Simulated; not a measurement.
Consider InAgTe2 in the chalcopyrite structure (space group I-42d, No. 122; a = 6.5687 Å, c = 12.9994 Å). Axes: x, y, z lie along a, b, c of the conventional cell.

The values are results of DFT with PBE, PAW potentials and a 420 eV plane-wave cutoff, spin-orbit coupling left out, not measurements.

For the base:

```
Quantity                        Result
-----------------------------  -------
Pressure                       0.0 GPa
Shortest interatomic distance  2.813 Å
```

Now apply this change: uniaxial strain ε_xx = +2.25 %, all other strain components held at zero; the atoms relax in the strained cell.

Task: Estimate the effect on the pressure.

Result: The pressure (mean of the normal stresses, compression positive) goes from zero to -0.8 GPa.

Task: What does the calculation give for the energy relative to the base after the change?

Result: The energy goes up by 2.6 meV/atom.

Task: What does the calculation give for the shortest interatomic distance after the change?

Result: The shortest interatomic distance goes up by 0.025 Å, from 2.813 Å to 2.838 Å.

Task: What does the calculation give for the largest internal atomic displacement after the change?

Result: The largest internal atomic displacement amounts to 0.014 Å.

Whether these cells are dynamically stable was not tested. All final runs are without spin polarisation.
